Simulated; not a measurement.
## Response to strain in HfN

The reference is HfN in the rock salt structure (space group Fm-3m, No. 225; a = 4.5483 Å; relaxed with 0.1 eV smearing). Axes: x, y, z lie along the cube axes.

Strains are applied to the cell and any free atomic positions relax; under biaxial strain the out-of-plane vector relaxes too; under stress the whole cell relaxes.

The values are results of Kohn–Sham DFT with the PBE functional, run with PAW and 420 eV plane waves, without spin-orbit coupling, earlier PAW set, not measurements.

Notes on the quantities. pressure: mean of the normal stresses, compression positive.

```csv
case,volume per atom,space group,pressure
base,11.76 Å³,Fm-3m (No. 225),0.0 GPa
"biaxial strain −3.57 %, plane normal [001], relaxed out of plane",11.09 Å³,I4/mmm (No. 139),19.2 GPa
"biaxial strain −0.75 %, plane normal [001], relaxed out of plane",11.62 Å³,I4/mmm (No. 139),3.3 GPa
isotropic strain −5.99 %,9.77 Å³,Fm-3m (No. 225),72.2 GPa
isotropic strain −3.93 %,10.43 Å³,Fm-3m (No. 225),40.9 GPa
isotropic strain +0.33 %,11.88 Å³,Fm-3m (No. 225),-2.5 GPa
uniaxial strain ε_zz = +2.24 %,12.02 Å³,I4/mmm (No. 139),-5.3 GPa
tensor shear ε_xz = −1.37 %,11.76 Å³,Immm (No. 71),0.1 GPa
tensor shear ε_xz = −0.87 %,11.76 Å³,Immm (No. 71),0.0 GPa
"uniaxial stress, 0.5 GPa tension along x",11.77 Å³,I4/mmm (No. 139),–
```

Beyond what the load breaks, stability against distortions was not tested. All final runs are without spin polarisation. An odd electron count without spin: HfN.
